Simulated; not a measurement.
# Step by step: energy of the reaction between neutral defects in Ge (diamond, Fd-3m)

We look at the energy of the reaction between neutral defects in Ge (diamond, Fd-3m). Reaction: 2 cell B → cell A + 64 Ge (diamond). A negative value means that the right-hand side lies lower.

A: a supercell of 64 sites of Ge (diamond, Fd-3m) with two times Ga on a Ge site (3 Ge at 2.47 Å and 1 Ga at 2.50 Å); the closest two of these centres are 2.5 Å apart; spin state with PBE: run without spin.

B: a supercell of 64 sites of Ge (diamond, Fd-3m) with Ga on a Ge site (4 Ge at 2.47 Å); an odd number of electrons; spin state with PBE: no moments.

Method: PAW, neutral cells at 0 K with nuclei at rest, on structures from PBE. The program runs with its default PAW set. Other levels take these structures. The k-mesh is 2×2×2. Ga is a shallow acceptor in Ge, so each Ga leaves a hole in the valence band, and cell A holds twice as many holes as cell B. The filling of the band in these small cells, on this coarse mesh, can make up much of the reaction energy, which therefore holds for these cells and not for dilute Ga. The lattices are those relaxed with PBE, so at other levels the solids can be strained, which adds to the spread. Larger cells are relaxed from a start prepared with the learned potential CHGNet till forces fall under 0.03 eV/Å, which some starts already meet. A dispersion term (D3(BJ), or D4 for r2SCAN) was computed beside these levels and is taken off wherever the name lacks it. The PAW files were made for PBE and serve at the other functionals too. Space groups of crystals are read within 0.01 Å. Cell A has symmetry R-3m within 0.02 Å and got no random move, so less symmetric positions, which may lie lower, weren't tried. Cell B has symmetry P-43m within 0.02 Å and got no random move, so less symmetric positions, which may lie lower, weren't tried.

Total energies of the cells in eV, at zero smearing width. They compare only within one column; the weights balance every element.

```csv
cell,atoms,weight,r2SCAN,PBE+D3(BJ)
A: Ge:2 Ga_Ge,64,+1,-274359.46553,-273872.27427
B: Ge:Ga_Ge,64,−2,-274872.41543,-274384.55757
Ge (diamond),64,+1,-275385.04883,-274896.59801
```

r2SCAN: (-274359.46553) − 2 × (-274872.41543) + (-275385.04883) = 0.317 eV.

PBE+D3(BJ): (-273872.27427) − 2 × (-274384.55757) + (-274896.59801) = 0.243 eV.

What follows from the r2SCAN value: Per mole of the reaction as written, 0.317 eV × 96.485 = 30.6 kJ.
